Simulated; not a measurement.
A computed series for SnO2: response to strain

Consider SnO$_{2}$ in the rutile structure (space group P4_2/mnm, No. 136; a = 4.760 Å, c = 3.201 Å). Axes: x, y, z lie along a, b, c of the conventional cell.

Strains are applied to the cell and any free atomic positions relax; under biaxial strain the out-of-plane vector relaxes too.

The values are results of r2SCAN/PAW, no SOC, not measurements.

Notes on the quantities. pressure: mean of the normal stresses, compression positive.

| variant | space group | pressure | electron mass | band gap |
|---|---|---|---|---|
| base | P4_2/mnm (No. 136) | 0.00 GPa | 0.19 mₑ along c, 0.22 mₑ across (at Γ) | 1.77 eV |
| biaxial strain −2.80 %, plane normal [001], relaxed out of plane | P4_2/mnm (No. 136) | 6.56 GPa | 0.20 mₑ out of plane, 0.23 mₑ in plane (at Γ) | 2.07 eV |
| biaxial strain −2.70 %, plane normal [001], relaxed out of plane | P4_2/mnm (No. 136) | 6.31 GPa | 0.20 mₑ out of plane, 0.23 mₑ in plane (at Γ) | 2.06 eV |
| biaxial strain +2.09 %, plane normal [001], relaxed out of plane | P4_2/mnm (No. 136) | -4.14 GPa | 0.19 mₑ out of plane, 0.23 mₑ in plane (at Γ) | 1.57 eV |
| isotropic strain −5.47 % | P4_2/mnm (No. 136) | 53.11 GPa | 0.27 mₑ along c, 0.32 mₑ across (at Γ) | 3.93 eV |
| isotropic strain +2.65 % | P4_2/mnm (No. 136) | -13.68 GPa | 0.16 mₑ along c, 0.18 mₑ across (at Γ) | 0.92 eV |
| uniaxial strain ε_xx = −1.11 % | Pnnm (No. 58) | 2.22 GPa | 0.20 mₑ along z, 0.23 mₑ across (at Γ) | 1.88 eV |
| uniaxial strain ε_zz = −3.81 % | P4_2/mnm (No. 136) | 10.52 GPa | 0.22 mₑ along z, 0.27 mₑ across (at Γ) | 2.31 eV |
| uniaxial strain ε_zz = +0.79 % | P4_2/mnm (No. 136) | -1.90 GPa | 0.19 mₑ along z, 0.22 mₑ across (at Γ) | 1.65 eV |

Masses are band curvatures over ±0.01 Å⁻¹ around the edge. No phonon test of stability was made. The base started in Pnnm and relaxed to P4_2/mnm at this level.
